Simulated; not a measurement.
Levels about the gap of amorphous zirconia (Zr20O40) (60 atoms in a cell of 722 Å³, 5.67 g/cm³; zone centre alone, so wide bands show as single levels with stretches between that a denser mesh fills), at the geometry that PBE relaxed, where it gives 0.1 GPa on a denser mesh. The participation number counts the atoms over which a state spreads; weights are charges in smoothed Voronoi cells. The levels come from a single point, so bond lengths are those of that geometry. Method of the levels: PBE, scalar-relativistic without spin-orbit coupling. Sampling: the zone centre alone; Fermi-Dirac width 0.02 eV; no spin polarisation. At PBE the levels at the filled edge of the gap are localised (band-tail or defect states).

The cell was made by melting and quenching with the CHGNet potential and then relaxed with DFT. O atoms were pushed apart under 1.9 Å during the dynamics, to hinder bonds among them. The hot cell started wider than the set density and was brought back towards it in steps. It is the lowest in DFT energy of 2 quenches. It is a model cell: composition and starting density were chosen by hand, and all elements were melted together. No dispersion term was used. Its density started from a set value of 5.69 and ended at 5.67 g/cm³. The simulated quench (nominally 240 K/ps over its main leg) is rapid and tends to freeze in more defects than a deposited or slowly cooled glass has. Values belong to this one cell and scatter from quench to quench. Volume and shape were free in the relaxation. On a 2×2×2 Γ-centred mesh force components of up to 0.12 eV/Å stay, since the relaxation ran on the zone centre alone.

| E - E(highest filled), eV | filling | participation number | largest on | weight O | weight Zr |
|---|---|---|---|---|---|
| -0.44 | filled | 24.1 | O, 3 neighbours | 0.94 | 0.06 |
| -0.40 | filled | 22.4 | O, 4 neighbours | 0.94 | 0.06 |
| -0.35 | filled | 18.7 | O, 3 neighbours | 0.94 | 0.06 |
| -0.30 | filled | 20.3 | O, 3 neighbours | 0.94 | 0.06 |
| -0.26 | filled | 14.6 | O, 3 neighbours | 0.94 | 0.06 |
| -0.21 | filled | 25.1 | O, 3 neighbours | 0.95 | 0.05 |
| 0.00 | filled | 11.3 | O, 3 neighbours | 0.93 | 0.07 |
| 3.55 | empty | 13.1 | Zr, 7 neighbours | 0.35 | 0.65 |
| 3.59 | empty | 24.9 | Zr, 7 neighbours | 0.35 | 0.65 |
| 3.66 | empty | 26.6 | Zr, 7 neighbours | 0.35 | 0.65 |
| 3.68 | empty | 26.4 | Zr, 6 neighbours | 0.35 | 0.65 |
| 3.76 | empty | 23.1 | Zr, 7 neighbours | 0.34 | 0.66 |
| 3.84 | empty | 15.7 | Zr, 7 neighbours | 0.31 | 0.69 |
| 3.90 | empty | 25.1 | Zr, 6 neighbours | 0.36 | 0.64 |

Most localised among these is the filled level at +0.00 eV, on a O atom, which has 3 neighbours (Zr 2.06 Å, Zr 2.08 Å, Zr 2.19 Å).
